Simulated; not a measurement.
A structure of (Ga,Rh)2O3 alloy cell Ga11RhO18 (corundum start) off equilibrium:

```xyz
30
Lattice="5.0709 0.0000 0.0000 -2.5355 4.3916 0.0000 0.0000 0.0000 13.6502" Properties=species:S:1:pos:R:3 pbc="T T T"
Ga     2.5355     4.3916    11.6734
Ga     2.5355     1.4639     2.5878
Ga     0.0000     2.9277     7.1555
Rh     2.5355     4.3916     4.7465
Ga     2.5355     1.4639     9.4039
Ga     0.0000     2.9277     0.2883
Ga     2.5355     4.3916     1.8901
Ga     2.5355     1.4639     6.5015
Ga     0.0000     2.9277    11.0487
Ga     2.5355     4.3916     8.7828
Ga     2.5355     1.4639    13.3211
Ga     0.0000     2.9277     4.2777
O     -1.5152     2.8899     5.7209
O      3.5341     0.0016    10.2529
O      0.9987     1.4731     1.1446
O      0.7248     4.2588     5.7209
O      0.7698     1.3301    10.2529
O      3.3119     2.7901     1.1446
O      4.0744     1.4607     7.9884
O      1.5371     2.9314    12.5260
O     -0.9689     4.3841     3.3926
O      1.7687     2.7982     7.9884
O     -0.7718     4.2570    12.5260
O      4.2942     1.3604     3.3926
O      1.7632     0.1327     7.9884
O     -0.7653     1.5946    12.5260
O      1.7457     3.0386     3.3926
O      0.7904     1.6344     5.7209
O      3.3025     3.0598    10.2529
O      3.2958     0.1283     1.1446
```

These are PBE (plane waves to 420 eV, PAW) values and carry that method's errors. Scalar-relativistic, without spin–orbit coupling. Its k-point mesh 5×5×2, Fermi–Dirac width 0.01 eV.

Q: What forces act on the atoms (eV/Å, in the order given), and what is the pressure?

A: 
| atom | Fx | Fy | Fz |
|---|---|---|---|
| Ga1 | 0.000 | 0.000 | -0.107 |
| Ga2 | 0.000 | 0.000 | -0.229 |
| Ga3 | 0.000 | 0.000 | 0.060 |
| Rh4 | 0.000 | 0.000 | -0.342 |
| Ga5 | 0.000 | 0.000 | -0.128 |
| Ga6 | 0.000 | 0.000 | -0.006 |
| Ga7 | 0.000 | 0.000 | 0.248 |
| Ga8 | 0.000 | 0.000 | 0.372 |
| Ga9 | 0.000 | 0.000 | -0.021 |
| Ga10 | 0.000 | 0.000 | -0.075 |
| Ga11 | 0.000 | 0.000 | 0.063 |
| Ga12 | 0.000 | 0.000 | 0.484 |
| O13 | 0.027 | 0.259 | -0.202 |
| O14 | -0.014 | 0.000 | 0.082 |
| O15 | 0.059 | 0.001 | -0.061 |
| O16 | 0.211 | -0.153 | -0.202 |
| O17 | 0.007 | 0.012 | 0.082 |
| O18 | -0.029 | -0.052 | -0.061 |
| O19 | -0.042 | 0.031 | 0.004 |
| O20 | 0.014 | 0.005 | 0.001 |
| O21 | -0.168 | -0.132 | 0.070 |
| O22 | -0.006 | -0.052 | 0.004 |
| O23 | -0.011 | 0.009 | 0.001 |
| O24 | 0.198 | -0.080 | 0.070 |
| O25 | 0.048 | 0.021 | 0.004 |
| O26 | -0.003 | -0.014 | 0.001 |
| O27 | -0.030 | 0.212 | 0.070 |
| O28 | -0.238 | -0.106 | -0.202 |
| O29 | 0.007 | -0.012 | 0.082 |
| O30 | -0.030 | 0.051 | -0.061 |

Pressure: 0.14 GPa.
